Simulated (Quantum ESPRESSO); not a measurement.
Worked example: self-consistent single point of Sn (R-3m, 2 atoms in the cell) in Quantum ESPRESSO.

Computed with PBE, SSSP 1.1.2 efficiency (PBE) pseudopotentials (plane waves; Quantum ESPRESSO 7.5).

```
Sn
1.0
    0.00000     3.25423     3.25423
    3.25423     0.00000     3.25423
    3.25423     3.25423     0.00000
Sn
2
Cartesian
  0.02887   0.02887   0.02887
  1.62712   1.62712   1.62712
```

Reference input (self-consistent single point, DFT, PBE, plane waves, SSSP 1.1.2 efficiency (PBE) pseudopotentials): ecutwfc = 40 Ry; ecutrho = 320 Ry; occupations = smearing; smearing = fd; degauss = 0.00147 Ry; potentials = {Sn: Sn_pbe_v1.uspp.F.UPF}; K_POINTS = automatic 3 3 3 0 0 0; conv_thr = 1e-10 Ry. This run's input differs from it in these lines:

```diff
@@ -19,2 +19,3 @@
   degauss = 0.00147
+  nbnd = 14
 /
```

Log, with long lists cut:

```
     Self-consistent Calculation

     iteration #  1     ecut=    40.00 Ry     beta= 0.70

---- Real-time Memory Report at c_bands before calling an iterative solver
           188 MiB given to the printing process from OS
            33 MiB allocation reported by mallinfo(arena+hblkhd)
------------------

 %%%%%%%%%%%%%%%%%%%%%%%%%%%%%%%%%%%%%%%%%%%%%%%%%%%%%%%%%%%%%%%%%%%%%%%%%%%%%%
     Error in routine efermig (1):
     internal error, cannot bracket Ef
 %%%%%%%%%%%%%%%%%%%%%%%%%%%%%%%%%%%%%%%%%%%%%%%%%%%%%%%%%%%%%%%%%%%%%%%%%%%%%%

     stopping ...
```

The program stopped with an error at about iteration 1. 

The starting cell has typed, rounded lattice constants, without a prior relaxation at this level. Its lattice was rescaled by up to half a per cent. One atom was moved a little off its site on purpose.
